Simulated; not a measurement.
Given:

```
PtSe2
1.0
    3.74798     0.00000     0.00000
   -1.87399     3.24585     0.00000
    0.00000     0.00000    18.98202
Pt Se
1 2
Cartesian
  0.00000   0.00000   9.49101
  0.00000   2.16390  10.79911
  1.87399   1.08195   8.18291
```

These are PBE, rigid bands (plane waves, PAW, scalar-relativistic) values and carry that method's errors. How the cell was made: cell and atoms relaxed with PBE.

### Question
What conductivity effective mass do dilute electrons have at 300 K?

### Answer
0.33 mₑ.

### Question
And the band gap?

### Answer
1.38 eV at this level; semilocal functionals usually fall short of the measured gap.

Rigid bands, one relaxation time for all states, no polarons. Spin-orbit coupling is left out; where it splits the top of the valence band it changes the hole mass and lowers the gap.

Model free-standing layer, not matched to a measured one here: monolayer PtSe2.
